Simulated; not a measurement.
The parent structure is SnSe₂ in the CdI2 type structure (space group P-3m1, No. 164; a = 3.7935 Å, c = 5.7425 Å; layered, stacked along the Cartesian z axis). Axes: x lies along a and z along c of the hexagonal cell.

Method: PBEsol-D3(BJ)/PAW, no spin-orbit coupling, earlier PAW set.

Base values:

The pressure is 0.0 GPa and the shortest interatomic distance comes out as 2.704 Å. The band gap is zero.

It is then changed as follows: the cell is compressed by 1.13 % along x with no lateral relaxation, atoms relaxed at fixed cell.

### Question
What happens to the energy relative to the base, pressure, shortest interatomic distance and band gap?

### Answer
The energy grows by 1.1 meV/atom; the pressure (mean of the normal stresses, compression positive) goes from zero to 0.7 GPa; the shortest interatomic distance shrinks by 0.0104 Å (2.704 Å → 2.693 Å); the band gap stays zero.

A case with no gap was solved on a k-mesh chosen for an insulator, which is coarse for it. The cells carry an imposed strain or load. Whether these cells are dynamically stable was not tested. All final runs are without spin polarisation. Gaps under 0.05 eV, about the width of the smearing, are given as zero. A zero or small gap of SnSe2 can be the functional's error rather than a property of the material.
